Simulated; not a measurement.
# CaTiO3/SrVO3 cubic perovskite (001) superlattice Ca4Sr4Ti5V3O24 on SrTiO3, with like interfaces (CaTiO3 held in this type, which need not be the stable form; untilted and non-polar, as the cell's symmetry holds it, where a distortion can lie lower)

A (001) superlattice of 4 unit cells of CaTiO3 and 4 of SrVO3 (both in the cubic perovskite type), in-plane lattice that of SrTiO3; the last plane of SrVO3 is replaced by that of CaTiO3, so both interfaces are alike; the cell holds Ca4O24Ti5Sr4V3 (CaTiO3 held in this type, which need not be the stable form; untilted and non-polar, as the cell's symmetry holds it, where a distortion can lie lower).

These are PBE (plane waves to 420 eV, PAW) values and carry that method's errors. Scalar-relativistic, without spin–orbit coupling; the runs are not spin-polarised. Its k-point mesh 9×9×2, Fermi–Dirac width 0.05 eV.

The period comes out as 30.76 Å and the in-plane lattice vector is 3.936 Å. The strain of bulk CaTiO3 held on this lattice, in plane and along the normal is +1.40 %, then -0.79 % and the strain of bulk SrVO3 held on this lattice, in plane and along the normal is +2.03 %, then -1.38 %. No band offset is given.

```
CELL_PARAMETERS angstrom
      3.93647     0.00000     0.00000
      0.00000     3.93647     0.00000
      0.00000     0.00000    30.75571
ATOMIC_POSITIONS crystal
  Ca 0.00000 0.00000 0.06341
  O  0.50000 0.50000 0.06312
  Ti 0.50000 0.50000 0.12575
  O  0.50000 0.00000 0.12572
  O  0.00000 0.50000 0.12572
  Ca 0.00000 0.00000 0.18841
  O  0.50000 0.50000 0.18835
  Ti 0.50000 0.50000 0.25097
  O  0.50000 0.00000 0.25097
  O  0.00000 0.50000 0.25097
  Ca 0.00000 0.00000 0.31352
  O  0.50000 0.50000 0.31359
  Ti 0.50000 0.50000 0.37619
  O  0.50000 0.00000 0.37621
  O  0.00000 0.50000 0.37621
  Ca 0.00000 0.00000 0.43853
  O  0.50000 0.50000 0.43882
  Ti 0.50000 0.50000 0.50118
  O  0.50000 0.00000 0.50081
  O  0.00000 0.50000 0.50081
  Sr 0.00000 0.00000 0.56468
  O  0.50000 0.50000 0.56554
  V  0.50000 0.50000 0.62765
  O  0.50000 0.00000 0.62742
  O  0.00000 0.50000 0.62742
  Sr 0.00000 0.00000 0.68898
  O  0.50000 0.50000 0.68897
  V  0.50000 0.50000 0.75097
  O  0.50000 0.00000 0.75097
  O  0.00000 0.50000 0.75097
  Sr 0.00000 0.00000 0.81296
  O  0.50000 0.50000 0.81296
  V  0.50000 0.50000 0.87429
  O  0.50000 0.00000 0.87452
  O  0.00000 0.50000 0.87452
  Sr 0.00000 0.00000 0.93726
  O  0.50000 0.50000 0.93639
  Ti 0.50000 0.50000 0.00076
  O  0.50000 0.00000 0.00113
  O  0.00000 0.50000 0.00113
```
